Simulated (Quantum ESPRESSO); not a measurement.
## One base run on La₂W₃O₁₂ (C2/c, 34 atoms in the cell) and variants with one or two settings moved

```cif
data_La4O24W6
_chemical_formula_sum 'La4 W6 O24'
_space_group_name_H-M_alt 'P 1'
_space_group_IT_number 1
_cell_length_a 7.12201
_cell_length_b 7.12201
_cell_length_c 11.70736
_cell_angle_alpha 100.707
_cell_angle_beta 100.707
_cell_angle_gamma 112.415
loop_
_space_group_symop_operation_xyz
  'x, y, z'
loop_
_atom_site_label
_atom_site_type_symbol
_atom_site_fract_x
_atom_site_fract_y
_atom_site_fract_z
_atom_site_occupancy
La1 La 0.30773 0.05497 0.59633 1
La2 La 0.69227 0.94503 0.40367 1
La3 La 0.94503 0.69227 0.90367 1
La4 La 0.05497 0.30773 0.09633 1
W1 W 0.49333 0.20071 0.95466 1
W2 W 0.50667 0.79929 0.04534 1
W3 W 0.79929 0.50667 0.54534 1
W4 W 0.20071 0.49333 0.45466 1
W5 W 0.88235 0.11765 0.75000 1
W6 W 0.11765 0.88235 0.25000 1
O1 O 0.09519 0.67055 0.57222 1
O2 O 0.90481 0.32945 0.42778 1
O3 O 0.32945 0.90481 0.92778 1
O4 O 0.67055 0.09519 0.07222 1
O5 O 0.62858 0.23054 0.53777 1
O6 O 0.37142 0.76946 0.46223 1
O7 O 0.76946 0.37142 0.96223 1
O8 O 0.23054 0.62858 0.03777 1
O9 O 0.35660 0.20138 0.80973 1
O10 O 0.64340 0.79862 0.19027 1
O11 O 0.79862 0.64340 0.69027 1
O12 O 0.20138 0.35660 0.30973 1
O13 O 0.60396 0.01334 0.72014 1
O14 O 0.39604 0.98666 0.27986 1
O15 O 0.98666 0.39604 0.77986 1
O16 O 0.01334 0.60396 0.22014 1
O17 O 0.32606 0.40186 0.56041 1
O18 O 0.67394 0.59814 0.43959 1
O19 O 0.59814 0.67394 0.93959 1
O20 O 0.40186 0.32606 0.06041 1
O21 O 0.94704 0.02736 0.61347 1
O22 O 0.05296 0.97264 0.38653 1
O23 O 0.97264 0.05296 0.88653 1
O24 O 0.02736 0.94704 0.11347 1
```

Base run A: PBEsol, GBRV 1.5 ultrasoft (PBESOL) pseudopotentials (Quantum ESPRESSO), self-consistent single point.

Its settings: ecutwfc = 40 Ry; ecutrho = 320 Ry; occupations = smearing; smearing = gauss; degauss = 0.00147 Ry; potentials = {La: la_pbesol_v1.uspp.F.UPF, W: w_pbesol_v1.2.uspp.F.UPF, O: o_pbesol_v1.2.uspp.F.UPF}; K_POINTS = automatic 2 2 2 1 1 1; conv_thr = 1e-10 Ry; mixing_beta = 0.3.

The starting cell comes from a database of computed structures (which also holds hypothetical and non-ambient phases and stackings), without a prior relaxation at this level. Spin-orbit coupling is off. The shifted mesh does not hold Γ, so a gap read on it misses any band edge there.

ΔF is the free energy per atom less that of run A. 

```tsv
run	change	ΔF (meV/atom)	pressure (GPa)	largest force (eV/Å)	gap on the mesh (eV)	k-points
A	base	0.00	-1.60	0.197	3.947	3
B	lattice scaled by 1.03; ecutwfc: 40 Ry → 24 Ry; ecutrho: 320 Ry → 192 Ry	793.3	-48.50	2.226	3.578	3
C	K_POINTS: automatic 2 2 2 1 1 1 → automatic 1 1 1 0 0 0	-21.2	-2.08	0.340	3.890	1
```

Run B against A: The free energy rises by 793 meV/atom, the pressure goes from -1.60 to -48.50 GPa, the largest force goes from 0.197 to 2.226 eV/Å and the gap on the mesh goes from 3.947 to 3.578 eV. The stretch and the lower cutoffs act together here. At 24 Ry the basis is far from complete, which raises the energy and adds a spurious negative (Pulay) pressure, so these changes are not the crystal's response to stretching.

Run C against A: The free energy falls by 21.2 meV/atom, the pressure goes from -1.60 to -2.08 GPa, the largest force goes from 0.197 to 0.340 eV/Å and the gap on the mesh goes from 3.947 to 3.890 eV.
